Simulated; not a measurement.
Base system: ZnS in the zinc blende structure (space group F-43m, No. 216; a = 5.3891 Å). Axes: x, y, z lie along the cube axes.

It is then changed as follows: compressive biaxial strain of 1.25 % in the plane normal to [001], as in epitaxy on a mismatched substrate; the out-of-plane cell vector and the atoms relax.

Levels (PAW): r2SCAN (500 eV, scalar-relativistic without spin-orbit coupling); HSE06+SOC (420 eV, spin-orbit coupling included).

The geometry is relaxed with r2SCAN.

| Property | Value |
|---|---|
| r2SCAN lowest conduction level above the VBM at special points | Γ 2.71 eV; X 3.60 eV; M 3.75 eV |
| r2SCAN valence-band top at Γ | 0.00, 0.00, -0.11 eV |

With HSE06+SOC at the same geometry, the lowest conduction level above the VBM at special points goes from Γ 2.71 eV; X 3.60 eV; M 3.75 eV to Γ 3.36 eV; X 4.23 eV; M 4.38 eV; the valence-band top at Γ (three highest Kramers pairs, from the VBM) becomes 0.00, -0.04, -0.15 eV (r2SCAN: 0.00, 0.00, -0.11 eV).

Single points use the geometry relaxed with r2SCAN. The spin-orbit shifts are approximate. The levels and masses belong to the bands next to the band gap. Stability against distortions was not tested. k-point labels follow each cell's own Brillouin zone.
